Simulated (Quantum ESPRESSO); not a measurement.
# Relaxation of cell and atoms of Hf₃N₄ (I-43d, 14 atoms in the cell) at several settings

```yaml
crystal:
  lattice:
    - [-3.33740, 3.33740, 3.33740]
    - [3.33740, -3.33740, 3.33740]
    - [3.33740, 3.33740, -3.33740]
  atoms:
    - { symbol: Hf, position: [0.87500, 0.25000, 0.12500] }
    - { symbol: Hf, position: [0.75000, 0.37500, 0.62500] }
    - { symbol: Hf, position: [0.62500, 0.75000, 0.37500] }
    - { symbol: Hf, position: [0.25000, 0.12500, 0.87500] }
    - { symbol: Hf, position: [0.12500, 0.87500, 0.25000] }
    - { symbol: Hf, position: [0.37500, 0.62500, 0.75000] }
    - { symbol: N, position: [0.50000, 0.00000, 0.63366] }
    - { symbol: N, position: [0.00000, 0.13366, 0.50000] }
    - { symbol: N, position: [0.86634, 0.86634, 0.86634] }
    - { symbol: N, position: [0.13366, 0.50000, 0.00000] }
    - { symbol: N, position: [0.00000, 0.63366, 0.50000] }
    - { symbol: N, position: [0.50000, 0.00000, 0.13366] }
    - { symbol: N, position: [0.63366, 0.50000, 0.00000] }
    - { symbol: N, position: [0.36634, 0.36634, 0.36634] }
```

Base: Quantum ESPRESSO with PBE, GBRV 1.5 ultrasoft (PBE) pseudopotentials. Its settings: ecutwfc = 40 Ry; ecutrho = 320 Ry; occupations = smearing; smearing = gauss; degauss = 0.00147 Ry; potentials = {Hf: hf_pbe_v1.uspp.F.UPF, N: n_pbe_v1.2.uspp.F.UPF}; K_POINTS = automatic 3 3 3 1 1 1; conv_thr = 1e-10 Ry; mixing_beta = 0.7. Starting volume 10.62 Å³ per atom.

Each line gives the change from the base single point and the result:

- calculation: scf → vc-relax; tprnfor: true → default; tstress: true → default: pressure 0.10 GPa; largest force (vector length) 0.009 eV/Å; final cell a = b = c = 5.8171 Å, α = β = γ = 109.47°; final volume per atom 10.82 Å³; relaxation steps 3; free energy against the base single point -4.6 meV/atom.
- calculation: scf → vc-relax; tprnfor: true → default; tstress: true → default; vdw_corr: default → grimme-d3; dftd3_version: default → 4; dftd3_threebody: default → false [DFT, PBE-D3(BJ), plane waves, GBRV 1.5 ultrasoft (PBE) pseudopotentials]: pressure -0.02 GPa; final cell a = b = c = 5.773 Å, α = β = γ = 109.47°; final volume per atom 10.58 Å³; relaxation steps 5.
- calculation: scf → vc-relax; tprnfor: true → default; tstress: true → default; press: default → -20 kbar: pressure -1.84 GPa; largest force (vector length) 0.001 eV/Å; final cell a = 5.836 Å, b = 5.836 Å, c = 5.836 Å, α = 109.47°, β = 109.47°, γ = 109.47°; final volume per atom 10.93 Å³; relaxation steps 8; free energy against the base single point -4.4 meV/atom.

The starting cell comes from a database of computed structures (which also holds hypothetical and non-ambient phases and stackings), without a prior relaxation at this level. Its lattice was rescaled by a random factor within 2.5 % of one.
